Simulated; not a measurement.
Starting structure for the (22-41) surface of hcp Re in its 1x1 cell, outermost plane spacing 0.34 Å in the ideal cut.

```xyz
31
Lattice="4.8077 0.0000 0.0000 2.4038 9.0689 0.0000 0.0000 0.0000 26.5000" Properties=species:S:1:pos:R:3 pbc="T T T"
Re     4.0064     7.9618     8.1068
Re     5.6090     5.7477     8.4497
Re     4.0064     3.5336     8.7926
Re     0.8013     1.3195     9.1355
Re     6.4103     8.1742     9.4783
Re     3.2051     5.9601     9.8212
Re     1.6026     3.7460    10.1641
Re     3.2051     1.5318    10.5070
Re     4.0064     8.3866    10.8499
Re     5.6090     6.1725    11.1927
Re     4.0064     3.9584    11.5356
Re     0.8013     1.7442    11.8785
Re     6.4103     8.5990    12.2214
Re     3.2051     6.3849    12.5642
Re     1.6026     4.1708    12.9071
Re     3.2051     1.9566    13.2500
Re     4.0064     8.8114    13.5929
Re     5.6090     6.5973    13.9358
Re     4.0064     4.3831    14.2786
Re     0.8013     2.1690    14.6215
Re     6.4103     9.0238    14.9644
Re     3.2051     6.8097    15.3073
Re     1.6026     4.5955    15.6501
Re     3.2051     2.3814    15.9930
Re     1.6026     0.1673    16.3359
Re     5.6090     7.0221    16.6788
Re     4.0064     4.8079    17.0217
Re     0.8013     2.5938    17.3645
Re     4.0064     0.3797    17.7074
Re     3.2051     7.2344    18.0503
Re     1.6026     5.0203    18.3932
```

Calculation: PBE (plane waves to 420 eV, PAW).

Slab: 31 atoms, 10.3 Å thick at the start (thin: gaps and levels are the slab's own); k 8x4x1, smearing 0.1 eV, dipole-corrected; all atoms relaxed; no symmetry held; no spin, no spin-orbit, no U.

Problem. Which atoms move most when this structure relaxes, how far, and what energy is gained?

Solution. the energy falls by 2.55 eV. Moves over a fifth of the largest (Å, atoms counted from 1):

```tsv
atom	Δx	Δy	Δz
Re1	0.12	0.12	0.26
Re31	0.12	-0.12	-0.26
Re2	-0.13	0.02	0.15
Re30	-0.13	-0.03	-0.15
Re3	0.12	0.01	0.13
Re29	0.12	-0.01	-0.13
Re4	-0.09	-0.02	0.11
Re28	-0.09	0.02	-0.11
Re25	-0.02	0.00	0.10
Re7	-0.02	0.00	-0.10
Re6	0.03	0.03	-0.08
Re26	0.03	-0.03	0.08
Re8	0.00	-0.02	-0.08
Re9	0.01	-0.04	0.07
Re23	0.01	0.04	-0.07
Re24	0.00	0.02	0.08
Re5	-0.04	-0.05	-0.01
Re27	-0.04	0.05	0.01
```

Path of the relaxation:

```tsv
step	E − E_final (eV)	largest force component (eV/Å)
1	2.547	2.780
2	0.283	0.611
3	0.100	0.322
4	0.019	0.141
6	0.008	0.188
7	0.002	0.088
8	0.000	0.014
9	0.000	0.014
```
